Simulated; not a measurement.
Starting structure for a constructed model of the (111) surface of fcc Ag, a layer of Ti in place of the third plane (bottom of the slab: a bare face, its two planes held).

```
CELL_PARAMETERS angstrom
      2.93338     0.00000     0.00000
     -1.46669     2.54038     0.00000
      0.00000     0.00000    28.50000
ATOMIC_POSITIONS crystal
  Ag 0.33333 0.66667 0.28675
  Ag 0.66667 0.33333 0.37078
  Ag 0.00000 0.00000 0.45482
  Ti 0.33333 0.66667 0.54202
  Ag 0.66667 0.33333 0.62922
  Ag 0.00000 0.00000 0.71325
```

Method: PBE (plane waves to 420 eV, PAW).

Model: 6-atom slab, 12.2 Å thick at the start with caps and adatoms (thin: gaps and levels are the slab's own), 15x15x1 mesh, Fermi-Dirac 0.1 eV, dipole correction, 2 atoms held, the rest relaxed; held to the start's symmetry, so lower structures may exist; no spin, no spin-orbit, no U. Held atoms (counted from 1): 1, 2.

**Question.** Which atoms move most when this structure relaxes, how far, and what energy is gained?

**Answer.** the energy falls by 0.048 eV. In PBE it is, or lies within 0.01 eV a 1x1 cell of, the lowest of the 2 structures of its composition computed so far; subsurface sites and larger cells were not tried. Moves over a fifth of the largest (Å, atoms counted from 1):

```
atom    Δx    Δy     Δz
----  ----  ----  -----
Ag5   0.00  0.00  -0.23
Ag6   0.00  0.00  -0.21
Ti4   0.00  0.00  -0.09
```

Path of the relaxation:

| step | E − E_final (eV) | largest force component (eV/Å) |
|---|---|---|
| 1 | 0.048 | 0.386 |
| 2 | 0.014 | 0.233 |
| 3 | 0.000 | 0.028 |
| 4 | 0.000 | 0.024 |
| 5 | 0.000 | 0.000 |
